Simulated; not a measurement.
BeTe (zinc blende type) under epitaxial strain on (111)

In-plane vectors held, the normal and the atoms relaxed at PBE; strains carry about 0.1 % of mesh error. Materials are held in the type named, stable or not.

Values marked by level come from PBE (plane waves to 420 eV, PAW); r2SCAN (plane waves to 500 eV, PAW); PBE with spin-orbit coupling (plane waves to 420 eV, PAW); HSE06 (plane waves to 420 eV, PAW); HSE06 with spin-orbit coupling (plane waves to 420 eV, PAW). Geometries and values that name no level are of the first. Values not marked SOC have no spin–orbit coupling. HSE06 ran on meshes of its own (6×6×2); its edges and gaps are taken over the mesh and over extra points off it, mostly where PBE has its edges.

```
in-plane lattice of  strain a1 (%)  strain a2 (%)  strain along the normal (%)  PBE gap (eV)  HSE06 gap (eV)  HSE06+SOC gap (eV)
-------------------  -------------  -------------  ---------------------------  ------------  --------------  ------------------
Si                           -3.42          -3.42                        +1.37          1.67            2.33                   –
ZnSe                         +1.22          +1.22                        -0.50          1.98            2.65                2.38
GaAs                         +1.45          +1.45                        -0.57          1.98            2.65                2.38
Ge                           +1.75          +1.75                        -0.66          1.97            2.64                2.38
CdS                          +4.64          +4.64                        -1.67          1.89            2.56                   –
HgS                          +5.79          +5.79                        -2.05          1.86            2.53                   –
```
